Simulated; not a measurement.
```xyz
9
Lattice="17.0000 0.0000 0.0000 0.0000 19.5000 0.0000 0.0000 0.0000 2.7602" Properties=species:S:1:pos:R:3 pbc="T T T"
Au     5.6044     9.7500     0.0000
Au     6.7912     7.6133     1.3801
Au     6.7912    11.8867     1.3801
Au     8.5000     5.8467     0.0000
Au     8.5000     9.7500     0.0000
Au     8.5000    13.6533     0.0000
Au    10.2088     7.6133     1.3801
Au    10.2088    11.8867     1.3801
Au    11.3956     9.7500     2.7602
```

All values below come from PBE (plane waves to 420 eV, PAW). Mesh 1×1×22. No spin polarisation. Periodic along z alone, with about 11 Å of vacuum beside it. A model structure. Only distortions within the start's symmetry and period were free. Values not marked SOC lack spin–orbit coupling. Buckling under compression is shut out by symmetry and the short period.

### Question
Say what this body is, and give its properties.

### Answer
Bare Au wire along [110], 9 atoms a period. An idealised model, cut from the bulk lattice.
| Quantity | Result |
|---|---|
| largest distance between nuclei across the axis | 7.81 Å |
| energy over the bulk Au | +424 meV/atom |
| PBE gap | none (under 0.01 eV) |
| crossings of the Fermi level between Γ and the zone edge (49 points) | 8, each for both spins (ideal conductance 8 × 2e²/h) |
| axial stiffness dF/dε | 136 nN |
